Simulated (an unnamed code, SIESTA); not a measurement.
## Code comparison for Zn2GeS3 (P3m1, 6 atoms in the cell)

Self-consistent single point.

```
Zn2GeS3
1.0
    3.85802     0.00000     0.00000
   -1.92901     3.34114     0.00000
    0.00000     0.00000    10.53289
Zn Ge S
2 1 3
Direct
  0.66667   0.33333   0.35154
  0.33333   0.66667   0.64820
  0.00000   0.00000   0.99998
  0.00000   0.00000   0.28468
  0.66667   0.33333   0.58446
  0.33333   0.66667   0.88114
```

Shared settings, as the unnamed code writes them: kpoints.mp_grid.grid = 9 9 3; magnetization.spin_orbit = true; scf.occupations.method = fixed. Potentials and cutoffs stand in the table.

```json
[
 {"code": "SIESTA", "model": "GGA PBEsol with spin-orbit coupling, numerical atomic orbitals DZP, PseudoDojo PBEsol fully relativistic norm-conserving potentials (rewritten from UPF to PSML)", "pressure (GPa)": "–", "largest force (eV/Å)": "0.426", "gap on the mesh (eV)": "1.126", "cutoff": "grid 300 Ry"},
 {"code": "unnamed code", "model": "PBEsol with spin-orbit coupling, PAW files made with PBE", "pressure (GPa)": "-2.79", "largest force (eV/Å)": "0.091", "gap on the mesh (eV)": "1.069", "cutoff": "30.9 Ry"}
]
```

Size of the force on each atom (eV/Å): Sizes of forces hide their directions.

```tsv
code	Zn1	Zn2	Ge3	S4	S5	S6
SIESTA	0.288	0.004	0.369	0.049	0.171	0.426
unnamed code	0.059	0.001	0.080	0.091	0.033	0.037
```

A dash marks a value that a program does not give, or that is left out as unsure.

Gaps are read on the mesh.

The spread over the programs that give each value: largest force within 0.335 eV/Å; gap on the mesh within 0.057 eV.

SIESTA uses small atom-centred bases, whose incompleteness enters pressures, forces and empty levels differently from a plane-wave cutoff.

The starting cell comes from a database of computed structures (which also holds hypothetical and non-ambient phases and stackings), without a prior relaxation at this level.

Keys are those of the unnamed code.
